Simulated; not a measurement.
Take Ga$_{2}$O$_{3}$ in the corundum structure (space group R-3c, No. 167) as the base.

```yaml
crystal:
  lattice:
    - [2.52885, 1.46003, 4.54101]
    - [-2.52885, 1.46003, 4.54101]
    - [0.00000, -2.92006, 4.54101]
  atoms:
    - { symbol: Ga, position: [0.64416, 0.64416, 0.64416] }
    - { symbol: Ga, position: [0.14416, 0.14416, 0.14416] }
    - { symbol: Ga, position: [0.35584, 0.35584, 0.35584] }
    - { symbol: Ga, position: [0.85584, 0.85584, 0.85584] }
    - { symbol: O, position: [0.75000, 0.44687, 0.05313] }
    - { symbol: O, position: [0.05313, 0.75000, 0.44687] }
    - { symbol: O, position: [0.25000, 0.55313, 0.94687] }
    - { symbol: O, position: [0.55313, 0.94687, 0.25000] }
    - { symbol: O, position: [0.94687, 0.25000, 0.55313] }
    - { symbol: O, position: [0.44687, 0.05313, 0.75000] }
```

Cartesian axes are those of the cell as printed.

Method: PBE (PAW; 420 eV plane waves; no spin-orbit coupling).

One thing is altered: tensor shear ε_xz = +0.80 % (engineering shear γ = 0.0160); the atoms relax in the strained cell.

### Question
Predict the stress tensor and what it implies for the stiffness.

### Answer
Stress of the strained cell less that of the base (GPa, compression positive):
```
   0.06   -0.27   -1.13
  -0.27    0.04   -0.01
  -1.13   -0.01    0.06
```

Then −Δσ/γ with γ = 2ε = 0.0160 gives relaxed-ion elastic constants: C55 ≈ 71 GPa.

No phonon test of stability was made.
